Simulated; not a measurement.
A self-consistent single point of a sheet of Te₂Pd (3 atoms in the cell) with the unnamed code.

Level of theory: PBE (plane waves, PAW; the unnamed code).

```
CELL_PARAMETERS angstrom
      3.97395     0.00000     0.00000
     -1.98697     3.44154     0.00000
      0.00000     0.00000    17.23105
ATOMIC_POSITIONS crystal
  Pd 0.03938 0.02912 0.49867
  Te 0.31023 0.65694 0.59441
  Te 0.65039 0.31395 0.40692
```

Reference input (self-consistent single point, DFT, PBE, plane waves, default PAW files): basis.ecutwfc = 420 eV; kpoints.mp_grid.grid = 10 10 1; hamiltonian.xc = pbe; hamiltonian.pseudopotentials = {kind: paw} (the program's default PAW files); scf.occupations.method = cold; scf.occupations.width = 0.05 eV. This run's input differs from it in these lines:

Unnamed-code input:
```diff
@@ -14,3 +14,4 @@
   mp_grid:
-    grid: [10, 10, 1]
+    grid: [9, 9, 1]
+    shift: [0.5, 0.5, 0.0]
 hamiltonian:
```

Output, abridged:

```
SCF iter   1: F=—  HF=-20933.067169 eV  |F-HF|=—  |Δ(HF+E_count)|=         —  Δρ=2.39e-3  dr2=2.16e-2  ethr=1.77e-3  ⟨swp⟩=9.5  Hψ=6385  notcnv=0
all-band conjugate gradients solve this SCF's bands
preconditioner: auto → LDOS
SCF iter   2: F=—  HF=-20933.066741 eV  |F-HF|=—  |Δ(HF+E_count)|=   4.28e-4  S|Δr|=    0.00e0  Δρ=9.47e-4  dr2=3.63e-3  ethr=4.32e-5  ⟨swp⟩=3.1  Hψ=2315  notcnv=0  defer=27
   [... lines left out ...]
SCF iter   5: F=—  HF=-20933.067414 eV  |F-HF|=—  |Δ(HF+E_count)|=   5.28e-5  S|Δr|=    0.00e0  Δρ=2.33e-5  dr2=1.53e-6  ethr=3.39e-8  ⟨swp⟩=2.0  Hψ=1687  notcnv=0  defer=27
SCF iter   6: F=—  HF=-20933.067419 eV  |F-HF|=—  |Δ(HF+E_count)|=   5.46e-6  S|Δr|=    0.00e0  Δρ=8.69e-6  dr2=2.78e-7  ethr=3.05e-9  ⟨swp⟩=3.0  Hψ=2350  notcnv=0  defer=27
SCF iter   7: F=-20933.067420 eV  HF=-20933.067420 eV  |F-HF|=1.57e-8  |Δ(HF+E_count)|=   6.00e-7  S|Δr|=    0.00e0  Δρ=2.04e-6  dr2=1.40e-8  ethr=2.00e-10  ⟨swp⟩=10.6  Hψ=5505  notcnv=0
SCF 1 converged in 7 iterations: F = -20933.067420 eV  dr2 = 1.40e-8
Stability not checked (fill_not_monotonic)
Free energy (F): -20933.067420 eV
Internal energy: -20933.067031 eV  (E = F + TS)
E sigma→0 (E₀):  -20933.067290 eV
Entropy (-TS):   -0.000389 eV (-0.130 meV/atom)
Fermi energy:    0.803304 eV
--- Forces (eV/Å), atoms counted from 1 ---
  atom   1  Pd    -0.89133381    -0.84735288     0.26526026
  atom   2  Te     0.38315430     0.33530262    -1.10492564
  atom   3  Te     0.50818806     0.51205629     0.83970357
--- Stress (GPa, compression-positive) ---
       -1.589700       0.070147      -0.116482
        0.070147      -1.778005      -0.174312
       -0.116481      -0.174313      -2.141904
  P = ⅓ Tr σ = -1.8365 GPa (-18.365 kbar)
  The stress holds the Pulay correction. Without it, at fixed plane waves, as pw.x and ABINIT print it: P = -1.8481 GPa
```

The run converged in 7 iterations. Against the reference run the free energy goes down by 1.3 meV/atom and the largest force goes from 1.284 to 1.258 eV/Å.

The starting cell was generated: these elements placed on a structure prototype, without a prior relaxation; it need not be a known phase or ordering of this composition. Its atoms were displaced at random. Spin-orbit coupling is off. Spin polarisation is off. Forces in this geometry exceed 1 eV/Å.
